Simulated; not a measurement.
The boundary is one mirror-built cell; no search for the lowest one was made.

An input for the program:

Input:
```yaml
crystal:
  lattice:
    - [3.23922959, -0.0000001719, 0.0]
    - [0.000000405, 7.6308381, 0.0]
    - [0.0, 0.0, 37.1324812497]
  atoms:
    - { symbol: Zr, position: [0.4166587602, 0.9436769299, 0.0654712503] }
    - { symbol: Zr, position: [0.9166587602, 0.2486995136, 0.0257543975] }
    - { symbol: Zr, position: [0.9166587602, 0.2298122684, 0.1100162148] }
    - { symbol: Zr, position: [0.4166587602, 0.5389150066, 0.0706558044] }
    - { symbol: Zr, position: [0.4166587602, 0.4759930028, 0.1617407121] }
    - { symbol: Zr, position: [0.9166587602, 0.7882761926, 0.1280021865] }
    - { symbol: Zr, position: [0.9166586739, 0.7454897291, 0.2120358412] }
    - { symbol: Zr, position: [0.4166586739, 0.061570059, 0.1771560781] }
    - { symbol: Zr, position: [0.4166587315, 0.0157799394, 0.2630687753] }
    - { symbol: Zr, position: [0.9166587315, 0.3318602692, 0.2281890122] }
    - { symbol: Zr, position: [0.916658789, 0.2860701496, 0.3141017095] }
    - { symbol: Zr, position: [0.416658789, 0.6021504795, 0.2792219464] }
    - { symbol: Zr, position: [0.4166588466, 0.5563603599, 0.3651346436] }
    - { symbol: Zr, position: [0.9166588466, 0.8724406898, 0.3302548806] }
    - { symbol: Zr, position: [0.9166587602, 0.8190687575, 0.4184978123] }
    - { symbol: Zr, position: [0.4166587602, 0.13126177, 0.3811860172] }
    - { symbol: Zr, position: [0.4166587602, 0.1026656395, 0.4661108531] }
    - { symbol: Zr, position: [0.9166587602, 0.4034445287, 0.4302052052] }
    - { symbol: Zr, position: [0.9166587602, 0.3388917751, 0.5257543975] }
    - { symbol: Zr, position: [0.4166587602, 0.6391825519, 0.4830704721] }
    - { symbol: Zr, position: [0.9166587602, 0.9204032229, 0.5257543975] }
    - { symbol: Zr, position: [0.4166587602, 0.6391825519, 0.5684383229] }
    - { symbol: Zr, position: [0.9166587602, 0.4034445287, 0.6213035899] }
    - { symbol: Zr, position: [0.4166587602, 0.1026656395, 0.5853979419] }
    - { symbol: Zr, position: [0.4166587602, 0.13126177, 0.6703227779] }
    - { symbol: Zr, position: [0.9166587602, 0.8190687575, 0.6330109828] }
    - { symbol: Zr, position: [0.9166588466, 0.8724406898, 0.7212539145] }
    - { symbol: Zr, position: [0.4166588466, 0.5563603599, 0.6863741514] }
    - { symbol: Zr, position: [0.416658789, 0.6021504795, 0.7722868486] }
    - { symbol: Zr, position: [0.916658789, 0.2860701496, 0.7374070856] }
    - { symbol: Zr, position: [0.9166587315, 0.3318602692, 0.8233197828] }
    - { symbol: Zr, position: [0.4166587315, 0.0157799394, 0.7884400197] }
    - { symbol: Zr, position: [0.4166586739, 0.061570059, 0.874352717] }
    - { symbol: Zr, position: [0.9166586739, 0.7454897291, 0.8394729539] }
    - { symbol: Zr, position: [0.9166587602, 0.7882761926, 0.9235066085] }
    - { symbol: Zr, position: [0.4166587602, 0.4759930028, 0.8897680829] }
    - { symbol: Zr, position: [0.4166587602, 0.5389150066, 0.9808529906] }
    - { symbol: Zr, position: [0.9166587602, 0.2298122684, 0.9414925803] }
    - { symbol: Zr, position: [0.4166587602, 0.9436769299, 0.9860375447] }
kpoints:
  mp_grid: { grid: [14, 6, 1] }
hamiltonian:
  xc: pbe
  pseudopotentials: { kind: paw }
scf:
  occupations: { method: fermi_dirac, width: 0.05 }
output:
  forces: true
  stress: true
  transmission:
    leads:
      - [8, 10]
      - [29, 31]
    e_range: [-0.2, 0.201]
    de: 0.05
    kmesh: [28, 12]
```

Calculation: PBE (plane waves, PAW).

**Question.** Give the closing section of the output.

**Answer.** 
```
--- Transmission ---
  basis      : 215 plane waves across, 40 finite elements along
  points     : 105, standing for a mesh of 28 x 12
  energies   : 9 from -0.200000 to 0.200000 eV about the Fermi level, 0.050000 eV apart; the leads are filled to 0.000000 eV, and channels, transmission and decay are at 0.000000 eV
  crystal 0  : Zr2, at the sites [8, 10], period 1.8950 Å, over 7.58 Å; its Hamiltonian steps by up to 21.3 meV
    offset         : up to 0.0000 Å between an atom of the period and one for which it stands
    channels       : 1.678571e0 a spin
    conductance    : none, the energies end too early or step too widely for 300 K: set another output.transmission.e_range or a lower de, or, where they end at an eighth of basis.ecutwfc, a higher one
    slowest decay  : 0.0178 /Å at (0.5000, 0.1667)
  crystal 1  : Zr2, at the sites [29, 31], period 1.8950 Å, over 7.58 Å; its Hamiltonian steps by up to 21.3 meV
    offset         : up to 0.0000 Å between an atom of the period and one for which it stands
    channels       : 1.678571e0 a spin
    conductance    : none, the energies end too early or step too widely for 300 K: set another output.transmission.e_range or a lower de, or, where they end at an eighth of basis.ecutwfc, a higher one
    slowest decay  : 0.0178 /Å at (0.5000, 0.1667)
  junction   : crystal 0 to crystal 1, 11.96 to 27.08 Å
    transmission   : 1.024722e0 a spin
    conductance    : none, the energies end too early or step too widely for 300 K: set another output.transmission.e_range or a lower de, or, where they end at an eighth of basis.ecutwfc, a higher one
```
